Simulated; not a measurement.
Consider a 16-atom cell of (Al,Si)(N,C) started in the wurtzite structure, site fractions Al 0.125, Si 0.875, N 0.125, C 0.875, short-range order -0.14 among the nearest mixed sites (0 is random, a negative value favours unlike neighbours), space group P1 at the end. Its start:

```yaml
crystal:
  lattice:
    - [6.20507, -0.00174, -0.00147]
    - [-0.00150, 5.37068, 0.00077]
    - [-0.00120, 0.00073, 5.06813]
  atoms:
    - { symbol: Si, position: [0.99850, 0.33215, 0.99842] }
    - { symbol: Si, position: [0.50036, 0.33219, 0.00014] }
    - { symbol: Al, position: [0.24667, 0.83532, 0.00039] }
    - { symbol: Si, position: [0.75315, 0.83043, 0.99969] }
    - { symbol: Si, position: [0.24952, 0.16921, 0.50203] }
    - { symbol: Si, position: [0.75083, 0.16677, 0.49886] }
    - { symbol: Si, position: [0.50027, 0.66728, 0.50252] }
    - { symbol: Si, position: [0.99920, 0.66462, 0.50164] }
    - { symbol: C, position: [0.99920, 0.33185, 0.37197] }
    - { symbol: C, position: [0.50192, 0.33862, 0.37360] }
    - { symbol: C, position: [0.25326, 0.83175, 0.39608] }
    - { symbol: C, position: [0.74713, 0.83186, 0.37309] }
    - { symbol: C, position: [0.25372, 0.18470, 0.87188] }
    - { symbol: C, position: [0.74630, 0.16242, 0.87420] }
    - { symbol: N, position: [0.51266, 0.66135, 0.87269] }
    - { symbol: C, position: [0.98731, 0.65948, 0.87078] }
```

The mixing enthalpy is taken against the end members in the wurtzite type (which need not be the stable form of CSi), relaxed in the same cell and mesh.

Level of theory: PBE (plane waves to 420 eV, PAW). Spin–orbit coupling is left out; PBE gaps are too small against experiment. Its k-point mesh 3×4×4, Fermi–Dirac width 0.01 eV.

```json
[
 {"end member": "AlN", "weight": "0.125", "volume per atom (Å³)": "10.64", "PBE gap (eV)": "4.03"},
 {"end member": "CSi", "weight": "0.875", "volume per atom (Å³)": "10.50", "PBE gap (eV)": "2.31"}
]
```

**Question.** Predict the alloy's volume, bond lengths, mixing enthalpy and gap.

**Answer.** 
| Quantity | Value |
|---|---|
| volume per atom | 10.54 Å³ |
| C–Si bonds (within 1.22 times the sum of covalent radii) | 1.888 Å on average, from 1.835 to 1.924 (25) |
| N–Si bonds (within 1.22 times the sum of covalent radii) | 1.866 Å on average, from 1.853 to 1.882 (3) |
| Al–C bonds (within 1.22 times the sum of covalent radii) | 2.000 Å on average, from 1.987 to 2.017 (3) |
| Al–N bonds (within 1.22 times the sum of covalent radii) | 1.999 Å on average, from 1.999 to 1.999 (1) |
| mixing enthalpy per site of the first mixed sublattice | 107 meV |
| departure of the mean lattice parameter from Vegard's line | under 0.15 %, inside the noise of the relaxations |
| PBE gap over the mesh and listed points off it | 2.62 eV |
